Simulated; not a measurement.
The starting structures come from a database of crystals and need not be the phases stable at ambient conditions.

 Where the default PAW files enter, the runs use the earlier of the program's two default sets.

# Evanescent states of Mg(RhO₂)₂ (Fd-3m, spinel, not sure to be the ambient phase, 14 atoms a cell, 11.2 Å³ an atom, -3 GPa at this level) along the normal of (001)

All values below come from PBEsol (plane waves, PAW).

No gap correction and no spin-orbit coupling; mid-gap values are interpolated between computed energies.

Energies count from the valence-band top; κ is the least over a 6×6 mesh across the current.

```tsv
E (eV)	κ (1/Å)	where
0.04	0.132	Γ
0.10	0.203	Γ
0.17	0.226	Γ
0.24	?	Γ
0.32	0.226	Γ
0.39	?	Γ
0.46	?	Γ
0.53	?	Γ
0.59	?	Γ
0.67	?	Γ
0.73	?	Γ
0.81	?	Γ
0.88	0.126	Γ
0.94	0.092	Γ
1.01	0.022	Γ
```

### Question
Fill in the missing entries.

### Answer

- 0.24, κ (1/Å): 0.227
- 0.39, κ (1/Å): 0.222
- 0.46, κ (1/Å): 0.216
- 0.53, κ (1/Å): 0.208
- 0.59, κ (1/Å): 0.198
- 0.67, κ (1/Å): 0.186
- 0.73, κ (1/Å): 0.170
- 0.81, κ (1/Å): 0.151
